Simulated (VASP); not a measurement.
Pt: energy against volume

Pt (fcc, Fm-3m, 15.004 Å³/atom and stress up to 0.16 GPa in the relaxed cell, cube axes along x, y and z) under an equal strain ε along all three axes. PBEsol in VASP (plane waves, PAW), 480 eV, 20×20×20 Γ-centred mesh, Methfessel-Paxton smearing 0.10 eV.

Here V stands for volume and E for E less E0.

| volume (Å³/atom) | E less E0 (meV/atom) | pressure (GPa) |
|---|---|---|
| 13.6939 | ? | ? |
| 14.1218 | 54.99 | 20.91 |
| 14.3390 | 30.53 | 15.06 |
| 14.5585 | 13.52 | 9.67 |
| 14.7802 | 3.48 | 4.72 |
| 15.0041 | 0.00 | 0.16 |
| 15.2303 | 2.64 | -4.02 |
| 15.4588 | 11.02 | -7.85 |
| 15.6895 | 24.76 | -11.35 |
| 15.9225 | 43.50 | -14.54 |

Taking the third-order Birch-Murnaghan form, a cubic in V^(-2/3) for E over the 9 complete rows: With u = V^(-2/3) - 0.164, the rows have u = 0.007162, 0.005429, 0.003722, 0.002040, 0.000384, -0.001247, -0.002855, -0.004439, -0.005999. Least squares gives E = 0.085 - 652.35·u + 1126771·u² + 4849891·u³. Residuals (row less fit): -0.001, 0.000, 0.003, -0.005, -0.001, -0.001, 0.001, 0.001, -0.002; standard error 0.003 (degrees of freedom: 5). Its minimum lies at u = 0.000289, so V0 = (0.164289)^(-3/2) = 15.02. There d²E/du² = 2262000 and d³E/du³ = 2.910e7, so B0 = (4/9) × 15.02^(-7/3) × 2262000 × 0.160218 = 289 GPa (the last factor turns the table's units into GPa), and B0' = 4 + (2/3) × 0.164289 × (2.910e7)/2262000 = 5.4. B0' rests on the cubic coefficient alone and has a standard error well below 0.1 from these residuals.

Estimate the missing E (V = 13.6939); what did the run itself give?

u = 0.010709, so E = 0.085 - 652.35 × 0.010709 + 1126771 × 0.010709² + 4849891 × 0.010709³ = 128.276 meV/atom. The calculation gives 128.22 meV/atom, 0.056 meV/atom below the prediction (0.0 % of the range of E in the table). The row lies outside the fitted rows, so this is an extrapolation. The scatter of the fitted rows lies at the last printed digit.

In a metal these values are sensitive to mesh and smearing; energies are taken to zero smearing, stresses follow the free energy. The runs aren't spin-polarised. Spin-orbit coupling is left out, which can shift these values for the heavy elements here. Other structures, which can take over under pressure, weren't tried. The same form fitted to the pressure column gives B0' = 5.4; series where the two differ by over 0.4 aren't shown. Rows are the converged runs of the series near zero and its far end, less any whose ions stayed unrelaxed beside relaxed ones; series whose fitted rows scatter by over a few per cent of the range, as at a crossing or softening among them, aren't shown in this form.
